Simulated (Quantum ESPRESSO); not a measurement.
```
CELL_PARAMETERS angstrom
      2.91433     0.00000     0.00000
     -1.45717     2.52389     0.00000
      0.00000     0.00000     5.11408
ATOMIC_POSITIONS crystal
  H  0.33333 0.66667 0.25000
  H  0.66667 0.33333 0.75000
  Mo 0.00000 0.00000 0.00000
  Mo 0.00000 0.00000 0.50000
```

Method: LDA (PW92), PseudoDojo standard norm-conserving (LDA) pseudopotentials (plane waves; Quantum ESPRESSO).

The set-up and first iterations of a Quantum ESPRESSO log for MoH (P6_3/mmc, 4 atoms in the cell):

```
     Reading xml data from directory:

     ./out/run.save/

     G-vector sticks info
     --------------------
     sticks:   dense  smooth     PW     G-vecs:    dense   smooth      PW
     Sum         673     673    199                24583    24583    3947

     Reading collected, re-writing distributed wavefunctions in ./out/

     Number and degeneracy of irreps per q-point
       N         xq(1)         xq(2)         xq(3)   N irreps
       1   0.000000000   0.000000000   0.000000000       8
        1   2   1   1   1   2   2   2

     Calculation of q =    0.0000000   0.0000000   0.0000000

Possibly too few bands at point    1   0.00000   0.00000   0.00000

Possibly too few bands at point    2   0.00000   0.00000   0.14247

Possibly too few bands at point    3   0.00000   0.00000  -0.28493

Possibly too few bands at point    4   0.00000   0.14434   0.00000

Possibly too few bands at point    5   0.00000   0.14434   0.14247

   [... lines left out ...]
        4  Mo     95.9500   tau(    4) = (    0.00000    0.00000    0.87740  )

     25 Sym.Ops. (with q -> -q+G )

     G cutoff =  245.8481  (  24583 G-vectors)     FFT grid: ( 32, 32, 60)

     number of k points=    30  Fermi-Dirac smearing, width (Ry)=  0.0367
                       cart. coord. in units 2pi/alat
        k(    1) = (   0.0000000   0.0000000   0.0000000), wk =   0.0078125
        k(    2) = (   0.0000000   0.0000000   0.1424662), wk =   0.0156250
        k(    3) = (   0.0000000   0.0000000  -0.2849324), wk =   0.0078125
   [... 27 lines left out ...]

     ./H.upf
     Pseudo is Norm-conserving, Zval =  1.0
     Using radial grid of 1180 points,  3 beta functions with:

     ./Mo.upf
     Pseudo is Norm-conserving + core correction, Zval = 14.0
     Using radial grid of 1602 points,  6 beta functions with:

     Mode symmetry, D_6h(6/mmm) point group:

     Atomic displacements:
     There are    8 irreducible representations

     Representation     1      1 modes -  To be done

     Representation     2      2 modes -  To be done

     Representation     3      1 modes -  To be done

     Representation     4      1 modes -  To be done

     Representation     5      1 modes -  To be done

     Representation     6      2 modes -  To be done

     Representation     7      2 modes -  To be done

     Representation     8      2 modes -  To be done

     Alpha used in Ewald sum =   2.8000
     Representation #   1 mode #   1

     Self-consistent Calculation

      iter #   1   av.it.:   4.5
      thresh= 1.000E-02 alpha_mix =  0.700 |ddv_scf|^2 =  1.363E+00

      iter #   2   av.it.:  14.2
      thresh= 1.000E-02 alpha_mix =  0.700 |ddv_scf|^2 =  6.966E+06
```

Problem. How does the run end?

Solution. The run ended unconverged in the step ph.x. It gives no final result for the task that was set. The log goes on:

```
   [... 147 blocks of this kind left out ...]

      iter # 150   av.it.:   8.9
      thresh= 1.000E-02 alpha_mix =  0.700 |ddv_scf|^2 =  4.554E+01
     End of self-consistent calculation

     No convergence has been achieved
   JOB DONE.
STOP 1
```

The starting cell comes from a database of computed structures (which also holds hypothetical and non-ambient phases and stackings), without a prior relaxation at this level. Its lattice was rescaled by up to half a per cent.

The run was DFT, LDA (PW92), plane waves, PseudoDojo standard norm-conserving (LDA) pseudopotentials. Main settings of its input:

ecutwfc: 80 Ry
occupations: smearing
smearing: fermi-dirac
degauss: 0.036749 Ry
potentials: {H: H.upf, Mo: Mo.upf}
K_POINTS: automatic 8 8 4 0 0 0
conv_thr: 1e-10 Ry
mixing_beta: 0.3
